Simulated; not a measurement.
A bare Ru wire along [11-20], 9 atoms a period, off equilibrium:

```xyz
9
Lattice="16.5000 0.0000 0.0000 0.0000 15.5000 0.0000 0.0000 0.0000 2.7200" Properties=species:S:1:pos:R:3 pbc="T T T"
Ru     5.5018     5.6050     0.0000
Ru     5.5018     9.8950     0.0000
Ru     6.2870     7.7500     1.3600
Ru     7.8574     5.6050     1.3600
Ru     7.8574     9.8950     1.3600
Ru     8.6426     7.7500     0.0000
Ru    10.2130     5.6050     0.0000
Ru    10.2130     9.8950     0.0000
Ru    10.9982     7.7500     1.3600
```

Computed with PBE (plane waves to 420 eV, PAW). Mesh 1×1×24. No spin polarisation, so a magnetic state wasn't tested. Isolated but for its images some 11 Å away. An idealised model, cut from the bulk lattice. Fermi–Dirac width 0.05 eV.

Q: What forces act on the atoms (eV/Å, in the order given)?

A: 
| atom | Fx | Fy | Fz |
|---|---|---|---|
| Ru1 | 1.984 | 1.290 | 0.000 |
| Ru2 | 1.984 | -1.290 | 0.000 |
| Ru3 | -0.365 | 0.000 | 0.000 |
| Ru4 | -0.343 | 0.649 | 0.000 |
| Ru5 | -0.343 | -0.649 | 0.000 |
| Ru6 | 0.480 | 0.000 | 0.000 |
| Ru7 | -1.107 | 1.318 | 0.000 |
| Ru8 | -1.107 | -1.318 | 0.000 |
| Ru9 | -1.183 | 0.000 | 0.000 |
